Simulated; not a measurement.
(Al,Mg,Zr)N: Al$_{14}$MgZrN$_{16}$

A 32-atom cell of (Al,Mg,Zr)N started in the wurtzite structure, site fractions Al 0.875, Mg 0.062, Zr 0.062, short-range order -0.06 in the first shell of the mixed sites (0 is random, a negative value favours unlike neighbours), space group Cm at the end.

Levels used, each named beside its values: PBE (plane waves to 420 eV, PAW); HSE06 (plane waves to 420 eV, PAW). Geometries and values that name no level are of the first. Spin–orbit coupling is left out; PBE gaps are too small against experiment. Its k-point mesh 4×4×4, Fermi–Dirac width 0.01 eV. HSE06 ran on meshes of its own (3×3×3); its edges and gaps are taken over the mesh and over extra points off it, mostly where PBE has its edges.

| Quantity | Result |
|---|---|
| volume per atom | 11.05 Å³ |
| Al–N bonds | 1.913 Å on average, from 1.870 to 1.949 (56) |
| N–Zr distances | 2.251 Å on average, from 2.019 to 2.993 (5: four bonds and, as the longest, a non-bonded contact along the c axis that raises the average) |
| Mg–N bonds | 2.066 Å on average, from 2.041 to 2.102 (4) |
| PBE gap over the mesh and a search of the zone | 3.74 eV |
| HSE06 gap (3×3×3 mesh) | 5.03 eV |

```xyz
32
Lattice="0.0000 -5.5111 -5.0483 0.0000 5.4979 -5.0341 6.3698 0.0066 5.0412" Properties=species:S:1:pos:R:3 pbc="T T T"
Al     3.1783    -1.8281    -2.5356
Al     1.6368     0.9105    -2.4951
Al     1.6278     0.8669    -7.6263
Mg     0.0000    -1.7812    -2.6243
Al     4.7419     0.8735    -2.5852
Al     4.7330     0.9171     2.5460
Al     3.1914     3.6764    -2.5285
Al     0.0000    -1.8245    -7.5303
Al     1.6094    -0.8868     0.0165
Al     6.3698    -3.6835     0.0317
Zr     6.3698     1.8240    -0.0878
Al     4.7603    -0.8933    -5.0247
Al     3.1470     1.8419     0.0006
Al     3.2227     1.8353    -5.0406
Al     1.6554    -0.9574    -5.0371
Al     4.7143    -0.9508     0.0041
N      3.1499    -1.8584    -0.6104
N      1.5872     0.9352    -0.5725
N      1.7323     0.8404    -5.7028
N      0.0000     3.7900    -5.5574
N      4.6375     0.8469    -0.6616
N      4.7826    -4.5693    -0.5796
N      3.2198    -1.8649    -5.6516
N      0.0000    -1.8280    -5.5836
N      1.7239    -0.8324    -3.1658
N      6.3698     1.8308     2.0136
N      6.3698     1.6969    -3.0782
N      4.6458    -0.8259     1.8753
N      3.1870     1.8541    -3.1281
N      3.1828    -3.6504    -3.1352
N      1.5911     4.5474    -3.0972
N      4.7786    -0.9571    -3.1043
```
